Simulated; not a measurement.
Polytypes of AlAs

Each stacking of close-packed layers was relaxed in full (another structure type may lie lower); h and c name layers with hexagonal and cubic neighbours, and n counts the layers along c. The k-point meshes leave errors of the order of half a meV per atom in these differences.

Level of theory: PBE (plane waves to 420 eV, PAW). Spin–orbit coupling is left out; PBE gaps are too small against experiment.

```
polytype (h, c layers)  hexagonality (%)  space group  a (Å)  c/(n a)  E − E(3C), PBE (meV/atom)  PBE gap (eV)  HSE06 gap (eV)
----------------------  ----------------  -----------  -----  -------  -------------------------  ------------  --------------
10H (hcccchcccc)                      20       P6_3mc  4.049   0.8174                       +0.9             –               –
9H (hccccchcc)                        22         P3m1  4.049   0.8176                       +1.0             –               –
8H (hcccccch)                         25         P3m1  4.048   0.8178                       +1.3             –               –
8H (hcchchhc)                         50         P3m1  4.046   0.8190                       +2.5             –               –
21R (hchhchc)                         57          R3m  4.045   0.8194                       +2.9             –               –
10H (hchhchchhc)                      60       P6_3mc  4.045   0.8196                       +3.1             –               –
21R (hchhhhh)                         86          R3m  4.043   0.8210                        ___             –               –
```

What belongs in the gaps?


- 21R (hchhhhh), E − E(3C), PBE (meV/atom): +4.7
